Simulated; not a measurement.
**Rh, response to strain**

Take Rh in the fcc (Cu type) structure (space group Fm-3m, No. 225; relaxed with 0.1 eV smearing) as the base.

```xyz
1
Lattice="0.0000 1.9160 1.9160 1.9160 0.0000 1.9160 1.9160 1.9160 0.0000" Properties=species:S:1:pos:R:3 pbc="T T T"
Rh     0.0000     0.0000     0.0000
```

Cartesian axes are those of the cell as printed.

Strains are applied to the cell and any free atomic positions relax; under biaxial strain the out-of-plane vector relaxes too.

Method: PBE, PAW, cutoff 420 eV, no spin-orbit coupling.

Notes on the quantities. in-plane stress: mean in-plane stress (compression positive).

```json
[
 {"case": "biaxial strain −1.67 %, plane normal [111], relaxed out of plane", "in-plane stress": "+10.4 GPa", "out-of-plane strain": "+0.92 %"},
 {"case": "biaxial strain −1.25 %, plane normal [111], relaxed out of plane", "in-plane stress": "+7.6 GPa", "out-of-plane strain": "+0.68 %"},
 {"case": "biaxial strain −0.83 %, plane normal [111], relaxed out of plane", "in-plane stress": "+4.9 GPa", "out-of-plane strain": "+0.45 %"},
 {"case": "biaxial strain +0.42 %, plane normal [111], relaxed out of plane", "in-plane stress": "-2.3 GPa", "out-of-plane strain": "-0.22 %"},
 {"case": "biaxial strain +0.83 %, plane normal [111], relaxed out of plane", "in-plane stress": "___", "out-of-plane strain": "___"},
 {"case": "biaxial strain +1.25 %, plane normal [111], relaxed out of plane", "in-plane stress": "-6.4 GPa", "out-of-plane strain": "-0.66 %"},
 {"case": "biaxial strain +1.67 %, plane normal [111], relaxed out of plane", "in-plane stress": "-8.4 GPa", "out-of-plane strain": "-0.88 %"},
 {"case": "biaxial strain +2.08 %, plane normal [111], relaxed out of plane", "in-plane stress": "-10.2 GPa", "out-of-plane strain": "-1.10 %"},
 {"case": "biaxial strain +2.50 %, plane normal [111], relaxed out of plane", "in-plane stress": "-11.9 GPa", "out-of-plane strain": "-1.31 %"}
]
```

Problem. Complete the table.

Solution. 
- biaxial strain +0.83 %, plane normal [111], relaxed out of plane, in-plane stress: -4.4 GPa
- biaxial strain +0.83 %, plane normal [111], relaxed out of plane, out-of-plane strain: -0.44 %

Whether these cells are dynamically stable was not tested. All final runs are without spin polarisation. Rh lies near a magnetic instability that expansion can trigger; it was not tested.
